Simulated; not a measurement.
Output of an unnamed-code run (abridged):

```
WARN dft: RAYON_NUM_THREADS=1 ignored (pool sized by the plan → 1); use --threads N
Pseudopotentials: kind: paw
Pseudopotential: V, paw, valence charge 13
Pseudopotential: O, paw, valence charge 6
Crystal: 18 atoms, lattice volume = 381.842 Å³
Basis set: ecut = 420 eV, 7569 PW (Γ)
Bands: 99, of which v1, the nominal top of the filled ones, is band 75 counted from 1 (74 counted from 0)
Symmetry: 8 space group operations
Space group: P-421m (ITA 113), of the structure as read, at distance tolerance 7.3e-5 Å
Magnetic group: BNS 113.267 (UNI 927), of the structure as read, at distance tolerance 7.3e-5 Å
k-points: 6 of 25
PAW frozen core: V, regenerated for the run's functional, and the local potential with it
PAW frozen core: O, regenerated for the run's functional, and the local potential with it
Initial density: superposition of atomic densities (neutral atoms: chi_scale 0, normalization atom)
Starting moments: Σ|m| = 12 μB on 6 of 18 sites
Initial wavefunctions: pseudopotential atomic-orbital guess
Eigensolver: davidson
Functional: x = slater, c = lda
SCF iter   1: F=—  HF=-23860.397063 eV  |F-HF|=—  |Δ(HF+E_count)|=         —  Δρ=9.70e-2 (↑9.70e-2 ↓6.71e-2)  dr2=9.97e1  dr2_m=3.83e0  M=5.958 μB ∫|m|=6.415 μB  β_m=0.30  ethr=3.10e-3  ⟨swp⟩=4.8  Hψ=4187  notcnv=0
Mixer restart at iter 1: flushing history
all-band conjugate gradients solve this SCF's bands
preconditioner: auto → LDOS
spin=Collinear: LDOS preconditioning applied to the charge; magnetization (m = ρ↑ − ρ↓) channel mixes plain (no charge-response kernel on spin).
SCF iter   2: F=—  HF=-23840.934303 eV  |F-HF|=—  |Δ(HF+E_count)|=    1.95e1  Δρ=5.45e-2 (↑5.45e-2 ↓3.39e-2)  dr2=3.05e1  dr2_m=1.68e0  M=5.974 μB ∫|m|=6.712 μB  β_m=0.47  ethr=3.10e-3  ⟨swp⟩=2.1  Hψ=2219  notcnv=0  defer=50
SCF iter   3: F=—  HF=-23831.769523 eV  |F-HF|=—  |Δ(HF+E_count)|=    9.16e0  Δρ=1.00e-2 (↑9.82e-3 ↓1.00e-2)  dr2=5.10e-1  dr2_m=1.21e-1  M=5.986 μB ∫|m|=7.387 μB  β_m=0.56  ethr=3.10e-3  ⟨swp⟩=2.2  Hψ=2454  notcnv=0  defer=58
   [... lines left out ...]
SCF iter  19: F=-23831.602385 eV  HF=-23831.602385 eV  |F-HF|=3.22e-9  |Δ(HF+E_count)|=   6.84e-8  S|Δr|=    0.00e0  Δρ=2.42e-6 (↑2.42e-6 ↓1.55e-6)  dr2=7.39e-9  dr2_m=1.21e-8  M=5.997 μB ∫|m|=7.698 μB  β_m=0.89  ethr=6.67e-11  ⟨swp⟩=10.8  Hψ=5505  notcnv=0
iter 20 met the thresholds in force, and the SCF goes on: an eigenvalue changes by 3.05 meV, over its tolerance of 1.00 meV (output.eigenvalues, Limitations)
SCF iter  20: F=-23831.602383 eV  HF=-23831.602383 eV  |F-HF|=4.07e-9  |Δ(HF+E_count)|=   2.12e-6  S|Δr|=    0.00e0  Δρ=8.97e-7 (↑8.97e-7 ↓8.33e-7)  dr2=4.91e-9  dr2_m=1.45e-9  M=5.997 μB ∫|m|=7.698 μB  β_m=0.90  ethr=4.93e-12  ⟨swp⟩=2.2  Hψ=3690  notcnv=0
SCF iter  21: F=-23831.602383 eV  HF=-23831.602383 eV  |F-HF|=2.22e-10  |Δ(HF+E_count)|=  3.27e-11  S|Δr|=    0.00e0  Δρ=2.96e-7 (↑2.96e-7 ↓2.30e-7)  dr2=3.92e-10  dr2_m=1.21e-10  M=5.997 μB ∫|m|=7.698 μB  ethr=3.27e-12  ⟨swp⟩=1.0  Hψ=3163  notcnv=0
SCF 1 converged in 21 iterations: F = -23831.602383 eV  dr2 = 3.92e-10
Stability not checked (fill_not_monotonic)
SCF converged after 21 iterations
an eigenvalue changed by more than its tolerance at an iteration that met the thresholds in force, so the SCF went on 1 time …
Magnetization: 5.9966 μB (77.9983 up, 72.0017 down)
Absolute magnetization: 7.6982 μB (∫|ρ↑−ρ↓|, with the PAW one-centre terms)
Spin contamination: 0.1232 ħ² per cell (⟨S²⟩ above its minimum at these occupations)
Per-site moments (μB) at R_I (Å): [(0.6590415908260451, 0.7713087891878305), (1.0132055744908548, 0.7713087891878304), (0.8108381362081467, 0.7713087891878305), (0.8108381362081474, 0.7713087891878304), (1.0132055744908537, 0.7713087891878305), [...]
Free energy (F): -23831.602383 eV
Harris-Foulkes:  -23831.602383 eV  (|F-HF|=2.22e-10)
Internal energy: -23831.548893 eV  (E = F + TS)
E sigma→0 (E₀):  -23831.584553 eV
Entropy (-TS):   -0.053490 eV (-2.972 meV/atom)
Fermi energy:    2.504803 eV
--- Per-component energies (eV) ---
  E_band       = -2535.458674
  E_kinetic    = 3743.446264
  E_local      = -109874.130836  (includes V_loc(G=0)·N_el)
  E_nonlocal   = 1141.225903
  E_hartree    = 53084.494715
  E_xc         = -1515.038114
  E_vxc        = -1937.862843  (∫ρ·V_xc dr)
  E_paw        = -8243.907446  (= ΣΔE_a)
  E_vpaw       = -1777.143498  (= ΣTr[D̂ρ^β])
  E_aug_tail   = 0.015772  (compensation charges beyond the density's cutoff)
  E_ewald      = 37829.104890
  E_core_change = 3.239959  (= ΣΔE_core)
  E_smearing   = -0.053490  (= −TS)
  E_closure    = -0.000000  (closes the sum)
  Σ components = -23831.602383   (vs F -23831.602383, Δ=0.00e0)
--- Forces (eV/Å), atoms counted from 1 ---
  atom   1  V     -0.00000000     0.00000000    -1.99360642
  atom   2  V     -0.00000000     0.00000000     3.88338509
  atom   3  V      0.00000000     0.00000000    -0.08543613
   [... lines left out ...]
  max |Σ_I F_I| component: 2.22e-16 eV/Å
--- Stress (GPa, compression-positive) ---
       -7.413219       0.000000       0.000000
        0.000000      -7.413219      -0.000000
        0.000000       0.000000     -14.497889
  P = ⅓ Tr σ = -9.7748 GPa (-97.748 kbar)
  The stress holds the Pulay correction. Without it, at fixed plane waves, as pw.x and ABINIT print it: P = -10.1699 GPa
--- Band table (eV; the first three rows and the last of 12) ---
  k-point 0 ↑: bands = ["-62.9018", "-62.9012", "-62.8267", "-62.8215", "-62.6193", "-62.6193", "-37.1014", "-37.0956", "-37.0575", "-37.0575", "-37.0309", "-37.0309", "-37.0099", "-36.9914", "-36.9808", "-36.9808", "-36.8956", "-36.8956", [...]
  k-point 1 ↑: bands = ["-62.9017", "-62.9012", "-62.8262", "-62.8220", "-62.6193", "-62.6193", "-37.1048", "-37.1008", "-37.0571", "-37.0565", "-37.0256", "-37.0245", "-37.0044", "-36.9940", "-36.9838", "-36.9805", "-36.8985", "-36.8984", [...]
  k-point 2 ↑: bands = ["-62.9014", "-62.9013", "-62.8250", "-62.8233", "-62.6193", "-62.6193", "-37.1096", "-37.1084", "-37.0564", "-37.0558", "-37.0131", "-37.0101", "-37.0001", "-36.9947", "-36.9921", "-36.9841", "-36.9032", "-36.9030", [...]
  k-point 5 ↓: bands = ["-62.0453", "-62.0453", "-61.7746", "-61.7740", "-61.3293", "-61.3293", "-36.2316", "-36.2301", "-36.2265", "-36.2259", "-36.2072", "-36.2039", "-36.0837", "-36.0828", "-35.9946", "-35.9922", "-35.9705", "-35.9703", [...]
```

The structure:

```
CELL_PARAMETERS angstrom
      4.41255     0.00000     0.00000
      0.00000     4.41255     0.00000
      0.00000     0.00000    19.61120
ATOMIC_POSITIONS crystal
  V  0.00000 0.00000 0.38357
  V  0.50000 0.50000 0.30595
  V  0.00000 0.00000 0.53881
  V  0.50000 0.50000 0.46119
  V  0.00000 0.00000 0.69405
  V  0.50000 0.50000 0.61643
  O  0.29964 0.29964 0.38357
  O  0.70036 0.70036 0.38357
  O  0.20036 0.79964 0.30595
  O  0.79964 0.20036 0.30595
  O  0.29964 0.29964 0.53881
  O  0.70036 0.70036 0.53881
  O  0.20036 0.79964 0.46119
  O  0.79964 0.20036 0.46119
  O  0.29964 0.29964 0.69405
  O  0.70036 0.70036 0.69405
  O  0.20036 0.79964 0.61643
  O  0.79964 0.20036 0.61643
```
Moments meant for the start (each program seeds them in its own way; μB, in the order of the atoms V V V V V V O O O O O O O O O O O O): 2.0 2.0 2.0 2.0 2.0 2.0 0.0 0.0 0.0 0.0 0.0 0.0 0.0 0.0 0.0 0.0 0.0 0.0.

Reconstruct the input of this run.

Other spellings and defaults could give the same log, and not every line can be read from it. The input that was run (DFT, LDA (PW92), plane waves, PAW files made with PBE):

Unnamed-code input:
```yaml
# VO2
crystal:
  lattice:
    - [4.412549, 0.000000, 0.000000]
    - [0.000000, 4.412549, 0.000000]
    - [0.000000, 0.000000, 19.611200]
  atoms:
    - { symbol: V, position: [0.000000, 0.000000, 0.383572], spin: 2.0 }
    - { symbol: V, position: [0.500000, 0.500000, 0.305948], spin: 2.0 }
    - { symbol: V, position: [0.000000, 0.000000, 0.538809], spin: 2.0 }
    - { symbol: V, position: [0.500000, 0.500000, 0.461191], spin: 2.0 }
    - { symbol: V, position: [0.000000, 0.000000, 0.694052], spin: 2.0 }
    - { symbol: V, position: [0.500000, 0.500000, 0.616428], spin: 2.0 }
    - { symbol: O, position: [0.299640, 0.299640, 0.383572] }
    - { symbol: O, position: [0.700360, 0.700360, 0.383572] }
    - { symbol: O, position: [0.200360, 0.799640, 0.305948] }
    - { symbol: O, position: [0.799640, 0.200360, 0.305948] }
    - { symbol: O, position: [0.299640, 0.299640, 0.538809] }
    - { symbol: O, position: [0.700360, 0.700360, 0.538809] }
    - { symbol: O, position: [0.200360, 0.799640, 0.461191] }
    - { symbol: O, position: [0.799640, 0.200360, 0.461191] }
    - { symbol: O, position: [0.299640, 0.299640, 0.694052] }
    - { symbol: O, position: [0.700360, 0.700360, 0.694052] }
    - { symbol: O, position: [0.200360, 0.799640, 0.616428] }
    - { symbol: O, position: [0.799640, 0.200360, 0.616428] }
basis:
  ecutwfc: 420.0
kpoints:
  mp_grid:
    grid: [5, 5, 1]
hamiltonian:
  xc: lda
  pseudopotentials:
    paw: { folder: ./paw }
    kind: paw
magnetization:
  spin_polarized: true
scf:
  occupations:
    method: cold
    width: 0.272
output:
  forces: true
  eigenvalues: true
  stress: true
```

The starting cell comes from a database of computed structures (which also holds hypothetical and non-ambient phases and stackings), without a prior relaxation at this level. The slab is cut from that crystal, and its faces are unrelaxed. Its lattice was rescaled in the plane by a random factor within 2.5 % of one. The magnetic order is the one reached from the typed start; others were not searched systematically. Forces in this geometry exceed 1 eV/Å.

The unnamed code is a program for electronic structure.
